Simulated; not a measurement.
Results of HSE06 (plane waves, PAW) for SiF4 (I-43m, No. 217, 5 atoms in the cell).

Input file:

Input:
```yaml
crystal:
  lattice:
    - [-2.846812598, 2.846812598, 2.846812598]
    - [2.846812598, -2.846812598, 2.846812598]
    - [2.846812598, 2.846812598, -2.846812598]
  atoms:
    - { symbol: Si, position: [0.0, 0.0, 0.0] }
    - { symbol: F, position: [0.683879134, 0.683879134, 0.683879134] }
    - { symbol: F, position: [0.0, 0.0, 0.316120866] }
    - { symbol: F, position: [0.0, 0.316120866, 0.0] }
    - { symbol: F, position: [0.316120866, 0.0, 0.0] }
basis:
  ecutwfc: 460
  ecutrho_ratio: 4
  xc_grid: 2
kpoints:
  mp_grid: { grid: [6, 6, 6] }
hamiltonian:
  xc: hse06
  dispersion: none
  pseudopotentials: { kind: paw }
scf:
  occupations: { method: fermi_dirac, width: 0.01 }
  convergence: { dr2_threshold: 0.0000000005 }
output:
  forces: true
  stress: true
  eigenvalues: true
```

From the output:

```
WARN output.stress: scf.exx.energy_threshold = 1e-6 eV is looser than the 5e-8 eV advised for a stress under a hybrid functional (1e-8 eV for each atom of the …
Crystal: 5 atoms, lattice volume = 92.286 Å³
Basis set: ecut = 460 eV, 2093 PW (Γ), exchange–correlation on 72×72×72 points (8 copies of the dense FFT grid, shifted against one another)
Bands: 21, of which v1, the nominal top of the filled ones, is band 16 counted from 1 (15 counted from 0)
Symmetry: 24 space group operations
Space group: I-43m (ITA 217), of the structure as read, at distance tolerance 4.5e-5 Å
k-points: 16 of 216 (time reversal used)
SCF iter   1: F=—  HF=-3873.931389 eV  |F-HF|=—  |Δ(HF+E_count)|=         —  Δρ=1.21e-3  dr2=1.33e-3
SCF iter   2: F=-3873.931107 eV  HF=-3873.931049 eV  |F-HF|=5.73e-5  |Δ(HF+E_count)|=   3.40e-4  Δρ=5.41e-4  dr2=1.04e-4
Crystal: 5 atoms, lattice volume = 92.286 Å³
Initial density: handed on by an earlier stage of this run
  ...
Crystal: 5 atoms, lattice volume = 92.286 Å³
SCF iter   3: F=—  HF=-3873.882038 eV  |F-HF|=—  |Δ(HF+E_count)|=   2.44e-7  Δρ=3.33e-6  dr2=8.48e-9
SCF iter   4: F=-3873.882038 eV  HF=-3873.882038 eV  |F-HF|=6.09e-11  |Δ(HF+E_count)|=   2.81e-9  Δρ=6.04e-7  dr2=1.75e-10
SCF 3 converged in 4 iterations: F = -3873.882038 eV  dr2 = 1.75e-10
Free energy (F): -3873.882038 eV
Internal energy: -3873.882038 eV  (E = F + TS)
E sigma→0 (E₀):  -3873.882038 eV
Fermi energy:    -0.891293 eV
--- Forces (eV/Å), atoms counted from 1 ---
  atom   1  Si    -0.00000000    -0.00000000     0.00000000
  atom   2  F     -0.00132373    -0.00132373    -0.00132373
  atom   3  F      0.00132373     0.00132373    -0.00132373
  atom   4  F      0.00132373    -0.00132373     0.00132373
  atom   5  F     -0.00132373     0.00132373     0.00132373
--- Stress (GPa, compression-positive) ---
        0.019302      -0.000000      -0.000000
       -0.000000       0.019302      -0.000000
       -0.000000      -0.000000       0.019302
  P = ⅓ Tr σ = 0.0193 GPa (0.193 kbar)
```

The PAW data were made under PBE.

The result took very roughly 110 core-seconds.
